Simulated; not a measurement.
The parent structure is LiTaO₃ (space group R3c, No. 161).

```yaml
crystal:
  lattice:
    - [2.56833, 1.48282, 4.60031]
    - [-2.56833, 1.48282, 4.60031]
    - [0.00000, -2.96565, 4.60031]
  atoms:
    - { symbol: Li, position: [0.70482, 0.70482, 0.70482] }
    - { symbol: Li, position: [0.20482, 0.20482, 0.20482] }
    - { symbol: Ta, position: [0.98786, 0.98786, 0.98786] }
    - { symbol: Ta, position: [0.48786, 0.48786, 0.48786] }
    - { symbol: O, position: [0.62250, 0.87186, 0.26267] }
    - { symbol: O, position: [0.87186, 0.26267, 0.62250] }
    - { symbol: O, position: [0.26267, 0.62250, 0.87186] }
    - { symbol: O, position: [0.76267, 0.37186, 0.12250] }
    - { symbol: O, position: [0.37186, 0.12250, 0.76267] }
    - { symbol: O, position: [0.12250, 0.76267, 0.37186] }
```

Cartesian axes are those of the cell as printed.

Calculations: DFT with r2SCAN, PAW potentials and a 500 eV plane-wave cutoff, no spin-orbit coupling.

Strains are applied to the cell and any free atomic positions relax.

One change was made to it. Results:

The largest internal atomic displacement is 0.031 Å; the pressure (mean of the normal stresses, compression positive) goes from zero to 0.18 GPa; the energy grows by 3.2 meV/atom.

Name the change that was made.
(A) strain tensor (xx, yy, zz, yz, xz, xy) = (+0.36, −1.48, −0.49, −0.20, −0.81, +0.39) %
(B) tensor shear ε_yz = −3.95 %
(C) tensor shear ε_xz = +1.59 %

C, tensor shear ε_xz = +1.59 %. For comparison, the pressure in the other runs: strain tensor (xx, yy, zz, yz, xz, xy) = (+0.36, −1.48, −0.49, −0.20, −0.81, +0.39) % gives 2.35 GPa; tensor shear ε_yz = −3.95 % gives 0.95 GPa.

No phonon test of stability was made.
